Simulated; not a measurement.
A structure of rock-salt PbS (0 0 1) on germanium (0 0 1) (film strained to the substrate, started from cuts of the bulks and a machine-learned relaxation; slabs Ge12 and Pb4S4, which can lie off the formulas) off equilibrium:

```yaml
crystal:
  lattice:
    - [4.07294, 0.00000, -0.03424]
    - [0.00000, 4.07294, -0.00710]
    - [-0.24977, 0.28809, 30.61471]
  atoms:
    - { symbol: Ge, position: [0.01099, 0.96549, 0.09501] }
    - { symbol: Ge, position: [0.50541, 0.97532, 0.04756] }
    - { symbol: Ge, position: [0.50378, 0.47706, 0.18796] }
    - { symbol: Ge, position: [0.99976, 0.46430, 0.14110] }
    - { symbol: Ge, position: [0.00090, 0.97648, 0.28186] }
    - { symbol: Ge, position: [0.49642, 0.97559, 0.23486] }
    - { symbol: Ge, position: [0.50205, 0.46982, 0.37613] }
    - { symbol: Ge, position: [0.99635, 0.47397, 0.32892] }
    - { symbol: Ge, position: [0.03647, 0.95663, 0.47007] }
    - { symbol: Ge, position: [0.52695, 0.96661, 0.42326] }
    - { symbol: Ge, position: [0.58248, 0.39648, 0.56362] }
    - { symbol: Ge, position: [0.07232, 0.45140, 0.51665] }
    - { symbol: Pb, position: [0.90638, 0.28616, 0.75663] }
    - { symbol: Pb, position: [0.30427, 0.81382, 0.63996] }
    - { symbol: Pb, position: [0.92327, 0.31406, 0.97416] }
    - { symbol: Pb, position: [0.41430, 0.77913, 0.85544] }
    - { symbol: S, position: [0.39987, 0.76622, 0.74661] }
    - { symbol: S, position: [0.84106, 0.29565, 0.64772] }
    - { symbol: S, position: [0.39611, 0.76534, 0.95961] }
    - { symbol: S, position: [0.91420, 0.25474, 0.86148] }
```

Method: PBE (plane waves to 420 eV, PAW). Spin–orbit coupling is left out; the runs are not spin-polarised. Its k-point mesh 6×6×1, Fermi–Dirac width 0.05 eV.

Task: What forces act on the atoms (eV/Å, in the order given), and what is the pressure?

Result: 
```json
[
 {"atom": "Ge1", "Fx": "0.026", "Fy": "-0.379", "Fz": "-0.095"},
 {"atom": "Ge2", "Fx": "-0.129", "Fy": "0.409", "Fz": "-0.219"},
 {"atom": "Ge3", "Fx": "-0.019", "Fy": "-0.116", "Fz": "0.013"},
 {"atom": "Ge4", "Fx": "0.008", "Fy": "0.096", "Fz": "0.182"},
 {"atom": "Ge5", "Fx": "0.005", "Fy": "-0.048", "Fz": "0.022"},
 {"atom": "Ge6", "Fx": "0.046", "Fy": "-0.004", "Fz": "0.055"},
 {"atom": "Ge7", "Fx": "0.107", "Fy": "-0.001", "Fz": "-0.045"},
 {"atom": "Ge8", "Fx": "0.039", "Fy": "-0.018", "Fz": "0.023"},
 {"atom": "Ge9", "Fx": "-0.062", "Fy": "-0.033", "Fz": "-0.075"},
 {"atom": "Ge10", "Fx": "0.002", "Fy": "-0.058", "Fz": "-0.085"},
 {"atom": "Ge11", "Fx": "0.016", "Fy": "-0.053", "Fz": "0.097"},
 {"atom": "Ge12", "Fx": "-0.136", "Fy": "0.021", "Fz": "0.105"},
 {"atom": "Pb13", "Fx": "-0.099", "Fy": "-0.098", "Fz": "-0.133"},
 {"atom": "Pb14", "Fx": "0.326", "Fy": "-0.046", "Fz": "0.222"},
 {"atom": "Pb15", "Fx": "-0.247", "Fy": "-0.281", "Fz": "-0.219"},
 {"atom": "Pb16", "Fx": "0.000", "Fy": "-0.109", "Fz": "0.153"},
 {"atom": "S17", "Fx": "-0.002", "Fy": "0.130", "Fz": "0.179"},
 {"atom": "S18", "Fx": "-0.165", "Fy": "0.138", "Fz": "0.149"},
 {"atom": "S19", "Fx": "0.324", "Fy": "0.302", "Fz": "-0.237"},
 {"atom": "S20", "Fx": "-0.040", "Fy": "0.148", "Fz": "-0.091"}
]
```

Pressure: 0.96 GPa.
